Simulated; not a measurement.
# PBE against r2SCAN: AlP, pressure −2 GPa

Start from AlP in the zinc blende structure (space group F-43m, No. 216; a = 5.508 Å).

(Cell as relaxed with PBE.)

Levels (PAW): PBE (420 eV, no SOC); r2SCAN (500 eV, without spin-orbit coupling).

Each level relaxes its own structure.

```csv
base,PBE,r2SCAN
volume per atom,20.88 Å³,20.56 Å³
lattice parameter a,550.8 pm,547.9 pm
band gap,1.63 eV,1.93 eV
```

Now apply this change: a negative pressure, −2 GPa.

| quantity | PBE | r2SCAN |
|---|---|---|
| lattice parameter a | 555.4 pm | (withheld) |
| shift of the gap caused by the change | +0.05 eV | (withheld) |
| valley order (the lowest conduction-band minima on the path, energy above the VBM, named in the base's zone) | X along ⟨100⟩ 1.68 eV; L along ⟨111⟩ 2.63 eV; Γ 2.87 eV | (withheld) |

Question: Given the PBE results, estimate those of r2SCAN.

Answer: 
- lattice parameter a, r2SCAN: 552.1 pm
- shift of the gap caused by the change, r2SCAN: +0.04 eV
- valley order (the lowest conduction-band minima on the path, energy above the VBM, named in the base's zone), r2SCAN: X along ⟨100⟩ 1.97 eV; L along ⟨111⟩ 3.19 eV

PBE's lattice parameter a lies 3.35 pm above r2SCAN's (0.6 %); they order the valleys differently. Neither level is exact; r2SCAN is the comparison here, not a measurement.

Load acts through the strain it causes; cell and atoms are relaxed under it. Whether these cells are dynamically stable was not tested.
